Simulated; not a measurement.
Consider interstitial H in rock-salt TiN, neutral cell. All values below come from PBE, PAW (plane waves to 420 eV).

The input:

Input:
```yaml
crystal:
  lattice:
    - [8.49380284, 0.0, 0.0]
    - [0.0, 8.49380284, 0.0]
    - [0.0, 0.0, 8.49380284]
  atoms:
    - { symbol: Ti, position: [-0.0000994, -0.0006348, -0.0002556] }
    - { symbol: Ti, position: [-0.0023006, -0.0021595, 0.4999376] }
    - { symbol: Ti, position: [0.0006453, 0.5005632, -0.0006597] }
    - { symbol: Ti, position: [0.0003924, 0.5006349, 0.4998774] }
    - { symbol: Ti, position: [0.4995507, -0.0015206, 0.0016098] }
    - { symbol: Ti, position: [0.5020985, -0.0013975, 0.4985611] }
    - { symbol: Ti, position: [0.5003367, 0.5014051, -0.0009632] }
    - { symbol: Ti, position: [0.5038411, 0.5220482, 0.498871] }
    - { symbol: N, position: [0.2495729, -0.0004109, -0.0004076] }
    - { symbol: N, position: [0.248537, -0.0002507, 0.4990999] }
    - { symbol: N, position: [0.2503865, 0.4996592, -0.00107] }
    - { symbol: N, position: [0.2595543, 0.5031263, 0.5014627] }
    - { symbol: N, position: [0.7498049, 0.0003497, 0.0001315] }
    - { symbol: N, position: [0.74877, 0.0010843, 0.4999711] }
    - { symbol: N, position: [0.7504649, 0.5005747, -0.0004474] }
    - { symbol: N, position: [0.7500794, 0.5013157, 0.4990523] }
    - { symbol: Ti, position: [-0.0021898, 0.249745, 0.2478327] }
    - { symbol: Ti, position: [0.0001488, 0.2499574, 0.7505206] }
    - { symbol: Ti, position: [0.0005046, 0.7495694, 0.2494838] }
    - { symbol: Ti, position: [0.0005752, 0.7495084, 0.7503461] }
    - { symbol: Ti, position: [0.4992676, 0.2521938, 0.242676] }
    - { symbol: Ti, position: [0.5000066, 0.2457533, 0.7631005] }
    - { symbol: Ti, position: [0.5002544, 0.7521285, 0.247835] }
    - { symbol: Ti, position: [0.5001052, 0.7499055, 0.7505084] }
    - { symbol: N, position: [0.248535, 0.2491108, 0.2492104] }
    - { symbol: N, position: [0.2537988, 0.2468156, 0.74277] }
    - { symbol: N, position: [0.2502752, 0.749563, 0.2496083] }
    - { symbol: N, position: [0.2504559, 0.7491737, 0.7497043] }
    - { symbol: N, position: [0.7487871, 0.2505077, 0.2504594] }
    - { symbol: N, position: [0.749951, 0.2496378, 0.7507538] }
    - { symbol: N, position: [0.7505121, 0.7504866, 0.2497767] }
    - { symbol: N, position: [0.7503795, 0.7499895, 0.7498707] }
    - { symbol: Ti, position: [0.2493833, -0.0012289, 0.2487161] }
    - { symbol: Ti, position: [0.2498643, -0.0001742, 0.7497644] }
    - { symbol: Ti, position: [0.2501874, 0.4997593, 0.2494467] }
    - { symbol: Ti, position: [0.2524907, 0.4951633, 0.7419158] }
    - { symbol: Ti, position: [0.7497103, 0.000132, 0.2495706] }
    - { symbol: Ti, position: [0.7506809, -0.0006503, 0.7501428] }
    - { symbol: Ti, position: [0.7511889, 0.5006388, 0.2487521] }
    - { symbol: Ti, position: [0.7502174, 0.500189, 0.7497513] }
    - { symbol: N, position: [-0.0006009, -0.0004578, 0.2497218] }
    - { symbol: N, position: [-0.0000922, -0.0004556, 0.750055] }
    - { symbol: N, position: [0.0003858, 0.4997705, 0.2495008] }
    - { symbol: N, position: [0.0007946, 0.4996174, 0.7497347] }
    - { symbol: N, position: [0.4995353, 0.0011277, 0.2503421] }
    - { symbol: N, position: [0.5003495, 0.0000353, 0.7507369] }
    - { symbol: N, position: [0.5007677, 0.5013159, 0.2493048] }
    - { symbol: N, position: [0.5082789, 0.5001766, 0.7495698] }
    - { symbol: Ti, position: [0.2487855, 0.2496606, -0.0010129] }
    - { symbol: Ti, position: [0.2358532, 0.2460238, 0.4885279] }
    - { symbol: Ti, position: [0.2495085, 0.7494385, -0.0005435] }
    - { symbol: Ti, position: [0.2493166, 0.7495341, 0.4999457] }
    - { symbol: Ti, position: [0.7516376, 0.2504659, 0.0015542] }
    - { symbol: Ti, position: [0.7513814, 0.2548858, 0.4988836] }
    - { symbol: Ti, position: [0.7506426, 0.7503195, -0.0002424] }
    - { symbol: Ti, position: [0.7521026, 0.7521878, 0.4998711] }
    - { symbol: N, position: [-0.0001824, 0.2499444, -0.0006415] }
    - { symbol: N, position: [-0.004696, 0.2495733, 0.4995645] }
    - { symbol: N, position: [-0.000043, 0.7502353, 0.0000653] }
    - { symbol: N, position: [0.0003106, 0.7495558, 0.4999816] }
    - { symbol: N, position: [0.4998924, 0.2503795, 0.0037877] }
    - { symbol: N, position: [0.5150737, 0.2524047, 0.4920874] }
    - { symbol: N, position: [0.5002332, 0.7501501, -0.000648] }
    - { symbol: N, position: [0.5002512, 0.7545102, 0.4996733] }
    - { symbol: H, position: [0.4351607, 0.3064584, 0.5690081] }
  symmetry: { detect: false }
basis:
  ecutwfc: 420
  ecutrho_ratio: 4
  xc_grid: 2
kpoints:
  mp_grid: { grid: [3, 3, 3], shift: [0.5, 0.5, 0.5] }
hamiltonian:
  xc: pbe
  dispersion: none
  pseudopotentials: { kind: paw }
scf:
  occupations: { method: fermi_dirac, width: 0.1 }
  n_extra_bands: 41
  lower_state_search: "off"
relax:
  f_tol: 0.025
  max_steps: 70
  adjacent_minimum: "off"
  escape_saddle: false
output:
  forces: true
```

What the program printed (shortened: later set-up and iteration lines, positions, band rows cut):

```
Relaxation: its limit of steps is 70 (relax.max_steps)
WARN dft: RAYON_NUM_THREADS=16 ignored (pool sized by the plan → 16); use --threads N
Pseudopotentials: kind: paw
Pseudopotential: Ti, paw, valence charge 12
Pseudopotential: N, paw, valence charge 5
Pseudopotential: H, paw, valence charge 1
Functional definition: PBE
Crystal: 65 atoms, lattice volume = 612.783 Å³
Basis set: ecut = 420 eV, 11981 PW (Γ), exchange–correlation on 120×120×120 points (8 copies of the dense FFT grid, shifted against one another)
Bands: 314, of which v1, the nominal top of the filled ones, is band 273 counted from 1 (272 counted from 0)
Symmetry: 1 space group operations
k-points: 14 of 27 (time reversal used)
Initial density: superposition of atomic densities (neutral atoms: chi_scale 0, normalization atom), corrected by the library's trained network
Initial wavefunctions: pseudopotential atomic-orbital guess
Eigensolver: davidson
Functional: x = pbe(κ = 0.804, μ = 0.2195149727645171), c = pbe(β = 0.06672455060314922)
SCF iter   1: F=—  HF=-92401.384700 eV  |F-HF|=—  |Δ(HF+E_count)|=         —  Δρ=3.70e-3  dr2=9.39e-2  ethr=1.77e-3  ⟨swp⟩=4.0  Hψ=16109  notcnv=0
all-band conjugate gradients solve this SCF's bands
preconditioner: auto → Kerker (q_TF=auto, 2.676 Å⁻¹)
SCF iter   2: F=—  HF=-92401.365575 eV  |F-HF|=—  |Δ(HF+E_count)|=   1.91e-2  Δρ=1.62e-3  dr2=1.97e-2  ethr=1.72e-5  ⟨swp⟩=2.0  Hψ=7112  notcnv=0
SCF iter   3: F=—  HF=-92401.364522 eV  |F-HF|=—  |Δ(HF+E_count)|=   1.05e-3  Δρ=4.88e-4  dr2=2.93e-3  ethr=3.62e-6  ⟨swp⟩=2.0  Hψ=6600  notcnv=0
SCF iter   4: F=—  HF=-92401.358151 eV  |F-HF|=—  |Δ(HF+E_count)|=   6.37e-3  Δρ=1.41e-4  dr2=3.33e-4  ethr=5.38e-7  ⟨swp⟩=2.0  Hψ=6667  notcnv=0
SCF iter   5: F=—  HF=-92401.358086 eV  |F-HF|=—  |Δ(HF+E_count)|=   6.53e-5  Δρ=4.87e-5  dr2=3.27e-5  ethr=6.11e-8  ⟨swp⟩=2.0  Hψ=7582  notcnv=0
SCF iter   6: F=-92401.358080 eV  HF=-92401.358082 eV  |F-HF|=1.65e-6  |Δ(HF+E_count)|=   4.27e-6  Δρ=1.67e-5  dr2=2.51e-6  ethr=2.87e-9  ⟨swp⟩=4.4  Hψ=13662  notcnv=0
SCF 1 converged in 6 iterations: F = -92401.358080 eV  dr2 = 2.51e-6
relax step   1: F+E_penalty+E_count = -92401.35807987 eV  Δ(F+E_penalty+E_count) = +0.000e0 eV  max|allowed force component| = 1.138e0 eV/Å  Δτ_max = 0.0000 Å  (6 SCF iters, dr2 threshold 1.56e-5 eV, accepted)
density extrapolation: transplant  |δρ|_rms = 3.755e-2 e/Å³  SAD shift = 6.543e-2 e/Å³
SCF 2 converged in 6 iterations: F = -92401.612892 eV  dr2 = 3.96e-6
relax step   2: F+E_penalty+E_count = -92401.61289185 eV  Δ(F+E_penalty+E_count) = -2.548e-1 eV  max|allowed force component| = 7.794e-1 eV/Å  Δτ_max = 0.0685 Å  (6 SCF iters, dr2 threshold 8.09e-5 eV, accepted)
density extrapolation: transplant  |δρ|_rms = 3.749e-2 e/Å³  SAD shift = 4.981e-2 e/Å³
SCF 3 converged in 6 iterations: F = -92401.724803 eV  dr2 = 8.97e-6
relax step   3: F+E_penalty+E_count = -92401.72480302 eV  Δ(F+E_penalty+E_count) = -1.119e-1 eV  max|allowed force component| = 3.193e-2 eV/Å  Δτ_max = 0.0709 Å  (6 SCF iters, dr2 threshold 3.80e-5 eV, accepted)
SCF 4 converged in 6 iterations: F = -92401.724809 eV  dr2 = 1.38e-8
relax step   4: F+E_penalty+E_count = -92401.72480897 eV  Δ(F+E_penalty+E_count) = -5.952e-6 eV  max|allowed force component| = 3.188e-2 eV/Å  Δτ_max = 0.0000 Å  (6 SCF iters, accepted)
density extrapolation: transplant  |δρ|_rms = 3.756e-2 e/Å³  SAD shift = 7.160e-3 e/Å³
SCF 5 converged in 7 iterations: F = -92401.725583 eV  dr2 = 2.41e-8
relax step   5: F+E_penalty+E_count = -92401.72558252 eV  Δ(F+E_penalty+E_count) = -7.735e-4 eV  max|allowed force component| = 1.995e-2 eV/Å  Δτ_max = 0.0074 Å  (7 SCF iters, accepted)
SCF converged after 7 iterations
Free energy (F): -92401.725583 eV
Harris-Foulkes:  -92401.725583 eV  (|F-HF|=1.70e-8)
Internal energy: -92401.010939 eV  (E = F + TS)
E sigma→0 (E₀):  -92401.368261 eV
Entropy (-TS):   -0.714643 eV (-10.995 meV/atom)
Fermi energy:    17.165984 eV
--- Per-component energies (eV) ---
  E_band       = -2951.093729
  E_kinetic    = 13031.464044
  E_local      = -25348.240502  (includes V_loc(G=0)·N_el)
  E_nonlocal   = 1647.331496
  E_hartree    = 10110.724588
  E_xc         = -5124.816558
  E_vxc        = -6461.047357  (∫ρ·V_xc dr)
  E_paw        = -37572.483333  (= ΣΔE_a)
  E_vpaw       = -6042.063563  (= ΣTr[D̂ρ^β])
  E_aug_tail   = 0.005601  (compensation charges beyond the density's cutoff)
  E_ewald      = -49144.996275
  E_smearing   = -0.714643  (= −TS)
  E_closure    = 0.000000  (closes the sum)
  Σ components = -92401.725583   (vs F -92401.725583, Δ=0.00e0)
  [band-id]    e_kinetic+e_local+e_nonlocal+2·e_hartree+e_vxc+e_vpaw+e_augmentation_tail = -2951.101105   (vs E_band -2951.093729, Δ=-7.38e-3)
--- Forces (eV/Å), atoms counted from 1 ---
  atom   1  Ti    -0.00108630    -0.00228517    -0.00067166
  atom   2  Ti     0.00062040    -0.00012057     0.00023217
  atom   3  Ti     0.00189469     0.00187657    -0.00184959
  atom   4  Ti    -0.00244117     0.00112380     0.00137644
  atom   5  Ti     0.00150120     0.00007923    -0.00185259
  atom   6  Ti     0.00121472    -0.00768574    -0.00005265
  atom   7  Ti    -0.00158601     0.00264606     0.00019935
  atom   8  Ti     0.00039234     0.00086828     0.00441273
  atom   9  N     -0.00034236    -0.00128278     0.00072585
  atom  10  N      0.00087315    -0.00388452    -0.00113519
  atom  11  N      0.00005458     0.00001637    -0.00008376
  atom  12  N     -0.00248212     0.00294793    -0.00323456
  atom  13  N     -0.00071624     0.00032855     0.00111554
  atom  14  N     -0.00104076     0.00042902     0.00027911
  atom  15  N      0.00047507    -0.00016171    -0.00036675
  atom  16  N      0.00246632     0.00114338    -0.00065626
  atom  17  Ti     0.00016849    -0.00027171     0.00173171
  atom  18  Ti    -0.00229269     0.00095421     0.00163575
  atom  19  Ti     0.00016064    -0.00040801    -0.00096187
  atom  20  Ti     0.00140288    -0.00091827     0.00055575
  atom  21  Ti     0.00177549    -0.00123396    -0.00488109
  atom  22  Ti     0.00127641     0.00372298    -0.00297023
  atom  23  Ti     0.00019245    -0.00114923     0.00121151
  atom  24  Ti    -0.00089527     0.00053582     0.00281944
  atom  25  N      0.00097495    -0.00006975    -0.00405194
  atom  26  N     -0.00284256    -0.00315216     0.00373529
  atom  27  N     -0.00022849     0.00028939    -0.00103048
  atom  28  N     -0.00034779    -0.00000896     0.00023045
  atom  29  N     -0.00141517     0.00087804     0.00052551
  atom  30  N     -0.00011396    -0.00041338     0.00068827
  atom  31  N      0.00006185     0.00076315    -0.00019234
  atom  32  N      0.00027141    -0.00067465     0.00014407
  atom  33  Ti    -0.00052135     0.00037432     0.00202149
  atom  34  Ti     0.00074842     0.00039544    -0.00118864
  atom  35  Ti     0.00062260    -0.00067600    -0.00044040
  atom  36  Ti    -0.00087324     0.00162398     0.00365654
  atom  37  Ti     0.00197955    -0.00144448    -0.00215172
  atom  38  Ti    -0.00087717     0.00128295     0.00157926
  atom  39  Ti    -0.00105559     0.00061424     0.00126832
  atom  40  Ti    -0.00043799    -0.00095002    -0.00063178
  atom  41  N     -0.00074455     0.00017553     0.00000937
  atom  42  N      0.00076279    -0.00026927    -0.00029534
  atom  43  N      0.00044750     0.00022517    -0.00084246
  atom  44  N      0.00020061    -0.00044831    -0.00073203
  atom  45  N     -0.00006049     0.00111570     0.00130691
  atom  46  N     -0.00019805    -0.00099468    -0.00005464
  atom  47  N     -0.00078245    -0.00086167    -0.00125660
  atom  48  N     -0.00065110    -0.00066176    -0.00009003
  atom  49  Ti    -0.00013160     0.00244959    -0.00063642
  atom  50  Ti    -0.00721089     0.00202975     0.00505770
  atom  51  Ti    -0.00056756    -0.00279419    -0.00228527
  atom  52  Ti    -0.00117775     0.00180786     0.00166440
  atom  53  Ti     0.00136197    -0.00234643    -0.00087486
  atom  54  Ti     0.01140192    -0.00071789     0.00139936
  atom  55  Ti     0.00121008     0.00118682    -0.00083610
  atom  56  Ti    -0.00015404    -0.00102933    -0.00076519
  atom  57  N      0.00094059    -0.00025786     0.00029528
  atom  58  N     -0.00511510     0.00024046    -0.00136613
  atom  59  N     -0.00029292     0.00057154     0.00081814
  atom  60  N      0.00092172    -0.00014975    -0.00019398
  atom  61  N     -0.00150372    -0.00028719     0.00280276
  atom  62  N     -0.01591551     0.01446735     0.01329053
  atom  63  N      0.00024609    -0.00091421    -0.00083305
  atom  64  N     -0.00046926     0.00719127    -0.00022117
  atom  65  H      0.01995156    -0.01580803    -0.01710235
  max |Σ_I F_I| component: 2.31e-5 eV/Å
--- Band table ---
  band table: none
--- Relaxed structure (5 steps of the walk, 5 accepted, 0 SCFs on fresh bases) ---
  F+E_penalty+E_count = -92401.72558252 eV   max|allowed force component| = 1.995e-2 eV/Å
```
